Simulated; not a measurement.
Start of a relaxation of Ni, three planes-slab on hcp Ru, six planes-slab (a run towards one local minimum of the spacing) (facing Ni atop Ru, held by symmetry; layers strained to one cell; started ferromagnetic):

```xyz
9
Lattice="2.6801 0.0000 0.0000 -1.3401 2.3210 0.0000 0.0000 0.0000 35.2700" Properties=species:S:1:pos:R:3 pbc="T T T"
Ru     0.0000     1.5474     9.0000
Ru     1.3400     0.7737    11.1680
Ru     0.0000     1.5474    13.3360
Ru     1.3400     0.7737    15.5040
Ru     0.0000     1.5474    17.6720
Ru     1.3400     0.7737    19.8400
Ni     1.3400     0.7737    22.2700
Ni     0.0000     0.0000    24.2700
Ni     0.0000     1.5474    26.2700
```
Starting moments (μB, in the order of the record's atoms Ru Ru Ru Ru Ru Ru Ni Ni Ni): 0.0 0.0 0.0 0.0 0.0 0.0 0.7 0.7 0.7.

Calculation: PBE+D3(BJ) (plane waves to 420 eV, PAW). Spin–orbit coupling is left out; the geometry lies near a switch of the D3 term's coordination numbers. Its k-point mesh 18×18×1, Fermi–Dirac width 0.05 eV. A dipole correction is on.

Held fixed: the whole cell; x and y of atoms 8, 9 are held; free forces relaxed under 0.012 eV/Å.

Question: What does it relax into, and how much energy is released?

Answer: The energy falls by 0.189 eV, and the end has space group P3m1, which the start had and the run cannot lower; the largest move of an atom within the cell is 0.304 Å (Ni9).

```xyz
9
Lattice="2.6801 0.0000 0.0000 -1.3401 2.3210 0.0000 0.0000 0.0000 35.2700" Properties=species:S:1:pos:R:3 pbc="T T T"
Ru     0.0000     1.5474     9.2226
Ru     1.3401     0.7737    11.2942
Ru     0.0000     1.5474    13.4244
Ru     1.3401     0.7737    15.6053
Ru     0.0000     1.5474    17.7336
Ru     1.3401     0.7737    19.8088
Ni     1.3401     0.7737    22.1867
Ni     0.0000     0.0000    24.0888
Ni     0.0000     1.5474    25.9656
```
Starting moments (μB, in the order of the record's atoms Ru Ru Ru Ru Ru Ru Ni Ni Ni): 0.0 0.0 0.0 0.0 0.0 0.0 0.7 0.7 0.7.
